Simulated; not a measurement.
N on the 1x1 (110) surface of bcc W, one in a 2x1 cell, started at the site 'bridge W-W (span 2.8 Å)'

Calculation: PBE (plane waves to 420 eV, PAW).

Set-up: 9 atoms, 6.6 Å thick at the start under the adsorbate (thin: gaps and levels are the slab's own); mesh 6x12x1; 0.1 eV smearing; dipole correction on; 4 atoms held, the rest relaxed; held to the start's symmetry, so lower structures may exist; no spin, no spin-orbit, no U, no dispersion correction. At the end it is bonded to 2 W. In PBE this state lies 1.04 eV over the lowest of the starts that converged ('hollow W-W-W').

```
Item                                                                                                                    Value
--------------------------------------------------------------------------------------  -------------------------------------
adsorption energy against ½ N2(g)                                                                                    -0.58 eV
work function of the top face                                                                                         5.54 eV
change of the work function                                                                                           0.73 eV
change of the step from the bottom to the top vacuum level, against the clean slab                                    0.71 eV
energy released by relaxation                                                                                         2.81 eV
height of the binding atom over the mean of the host atoms within 0.3 Å of the top one                                1.400 Å
nearest host atoms of the binding atom (periodic images left out: both bridge W are at 1.87 Å)                                                  W at 1.87 Å, W at 3.06 Å, W at 3.89 Å
largest move of a host atom                                                                                            0.22 Å
cost                                                                                            around 5 core-minutes (rough)
```

A negative adsorption energy means that the adsorbate is more stable on the surface than in its reference.
